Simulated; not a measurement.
Formation energies of neutral defects against the elements (graphite for carbon, diatomic gases, S8, and for manganese an fcc-type layered antiferromagnet instead of the stable α-Mn), in monolayer 1H MoS2 (eV), each at one geometry relaxed with PBE and evaluated with PBE, r2SCAN. Cell and caveats: 48-site cell; 3×3×1 Γ-centred k-points; no spin–orbit coupling; no Hubbard U; energies good to tenths of an eV.

```tsv
defect	PBE	r2SCAN
Nb on the Mo site	-0.25	-0.41
O on the S site	-1.21	-1.22
W on the Mo site	0.16	0.20
Se on the S site	0.32	0.39
I on the S site	2.31	2.41
S on the Mo site	6.19	6.55
Mn on the Mo site	1.90	2.30
Cr on the Mo site	0.81	1.19
S vacancy	2.68	2.98
```

PBE less r2SCAN: over the 9 rows with both numbers (drawn at random from the settled rows of this host; unsettled states are left out), mean -0.16 eV, median -0.10 eV, mean size 0.20 eV, from -0.40 to 0.16 eV.
